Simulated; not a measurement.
## Pt on the 1x1 (100) surface of fcc Cu, one in a 2x2 cell, started at the site 'bridge Cu-Cu (span 2.6 Å)'

Calculation: PBE (plane waves to 420 eV, PAW).

Slab: 17 atoms, 5.3 Å thick at the start under the adsorbate (thin: gaps and levels are the slab's own); k 6x6x1, smearing 0.1 eV, dipole-corrected; 8 atoms held, the rest relaxed; held to the start's symmetry, so lower structures may exist; spin-polarised, no spin-orbit, no U, no dispersion correction. The starting moment vanished. At the end it is bonded to 2 Cu. This is not the stable site: symmetry holds the Pt on the bridge, while metal adatoms on fcc (100) faces prefer the fourfold hollow, and the bridge is the saddle between two hollows.

* **adsorption energy against an atom of fcc Pt**: 1.54 eV
* **work function of the top face**: 4.73 eV
* **change of the work function**: 0.18 eV
* **change of the step from the bottom to the top vacuum level, against the clean slab**: 0.22 eV
* **energy released by relaxation**: 0.98 eV
* **height of the binding atom over the mean of the host atoms within 0.3 Å of the top one**: 1.808 Å
* **magnetic moment of the cell**: 0.00 μB
* **nearest host atoms of the binding atom**: Cu at 2.37 Å, Cu at 2.37 Å, Cu at 3.31 Å
* **largest move of a host atom**: 0.18 Å
* **cost**: around 40 core-minutes (rough)

A negative adsorption energy means that the adsorbate is more stable on the surface than in its reference.
